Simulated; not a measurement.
**GaN, thickness series**

Base system: GaN in the zinc blende structure (space group F-43m, No. 216).

```yaml
crystal:
  lattice:
    - [0.00000, 2.27425, 2.27425]
    - [2.27425, 0.00000, 2.27425]
    - [2.27425, 2.27425, 0.00000]
  atoms:
    - { symbol: N, position: [0.75000, 0.75000, 0.75000] }
    - { symbol: Ga, position: [0.00000, 0.00000, 0.00000] }
```

Cartesian axes are those of the cell as printed.

Free-standing slabs (2 atom(s) a layer) normal to [110] with 15 Å of vacuum; in-plane cell held at bulk.

The values are results of PBE (PAW, no spin-orbit coupling), not measurements.

Notes on the quantities. excess energy per area of both faces: slab less bulk energy over the cell's area: twice a surface energy.

```json
[
 {"case": "base", "gap character": "–", "band gap": "1.54 eV", "excess energy per area of both faces": "–"},
 {"case": "1 layer", "gap character": "indirect, U → Γ", "band gap": "1.55 eV", "excess energy per area of both faces": "–"},
 {"case": "2 layers", "gap character": "indirect, k = (0.100, 0.429, 0) in the run's primitive reciprocal basis → Γ", "band gap": "2.18 eV", "excess energy per area of both faces": "2.59 J/m²"},
 {"case": "3 layers", "gap character": "indirect, U → Γ", "band gap": "1.21 eV", "excess energy per area of both faces": "3.54 J/m²"},
 {"case": "4 layers", "gap character": "indirect, Γ–Z (60 % along) → Γ", "band gap": "1.52 eV", "excess energy per area of both faces": "3.35 J/m²"},
 {"case": "5 layers", "gap character": "indirect, Γ–Z (40 % along) → Γ", "band gap": "1.41 eV", "excess energy per area of both faces": "3.41 J/m²"},
 {"case": "6 layers", "gap character": "indirect, Γ–Z (40 % along) → Γ", "band gap": "1.46 eV", "excess energy per area of both faces": "3.40 J/m²"},
 {"case": "7 layers", "gap character": "indirect, k = (0, 0.143, 0) in the run's primitive reciprocal basis → Γ", "band gap": "1.42 eV", "excess energy per area of both faces": "3.40 J/m²"}
]
```

The excess energy carries the mismatch between the slab's and the bulk's meshes. Stability against distortions was not tested. This is not the structure that GaN has at room temperature and ambient pressure. Labels are those of the standard path for the cell's own space group.
